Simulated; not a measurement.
**A computed series for RbCl: thickness series**

Take RbCl in the rock salt structure (space group Fm-3m, No. 225) as the base.

```yaml
crystal:
  lattice:
    - [0.00000, 3.30692, 3.30692]
    - [3.30692, 0.00000, 3.30692]
    - [3.30692, 3.30692, 0.00000]
  atoms:
    - { symbol: Cl, position: [0.00000, 0.00000, 0.00000] }
    - { symbol: Rb, position: [0.50000, 0.50000, 0.50000] }
```

Cartesian axes are those of the cell as printed.

Free-standing slabs (2 atom(s) a layer) normal to the z axis with 15 Å of vacuum; in-plane cell held at bulk.

Calculations: r2SCAN, PAW, 500 eV (spin-orbit coupling left out).

Notes on the quantities. layer's space group: with vacuum.

```tsv
change	band gap	layer's space group	thickness between the outermost nuclei
base	5.55 eV	–	–
1 layer	[?]	P4/mmm (No. 123)	–
2 layers	[?]	P4/nmm (No. 129)	3.25 Å
3 layers	5.49 eV	P4/mmm (No. 123)	6.58 Å
4 layers	5.49 eV	P4/nmm (No. 129)	9.88 Å
5 layers	5.48 eV	P4/mmm (No. 123)	13.19 Å
6 layers	5.48 eV	P4/nmm (No. 129)	16.50 Å
7 layers	[?]	P4/mmm (No. 123)	19.81 Å
```

Question: Complete the table.

Answer: 
- 1 layer, band gap: 5.35 eV
- 2 layers, band gap: 5.51 eV
- 7 layers, band gap: 5.47 eV

No phonon test of stability was made.
